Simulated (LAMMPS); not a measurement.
Molecular dynamics of Cu (fcc), a cell 115 Å long along the (001) normal when fully crystalline (6076 atoms) with 68 % of it melted and the whole then held at 1220 K and zero normal pressure.

Level of theory: classical MD, pair style meam, file AlSiMgCuFe.meam; code LAMMPS.

```tsv
t (ps)	crystalline share
0.000	0.323
2.000	0.332
4.000	0.322
6.000	0.320
8.000	0.312
10.00	0.296
12.00	0.279
14.00	0.281
16.00	0.283
18.00	0.273
20.00	0.263
22.00	0.264
24.00	0.258
26.00	0.248
28.00	0.234
30.00	0.218
32.00	0.209
34.00	0.202
36.00	0.203
38.00	0.218
40.00	0.200
42.00	0.201
44.00	0.199
46.00	0.185
48.00	0.178
50.00	0.177
52.00	0.166
54.00	0.166
56.00	0.164
58.00	0.139
60.00	0.127
62.00	0.116
64.00	0.114
66.00	0.104
68.00	0.102
70.00	0.112
72.00	0.110
74.00	0.097
76.00	0.087
78.00	0.066
```

**Question.** From these data, give the interface speed (growth positive), the direction.

**Answer.** The speed of each of the two interfaces is the slope of the share times half the length of the fully crystalline cell. interface speed (growth positive): -18.6 ± 0.8 m/s; direction: the crystal melts back. Real copper is still solid at this temperature, so this potential melts too low.
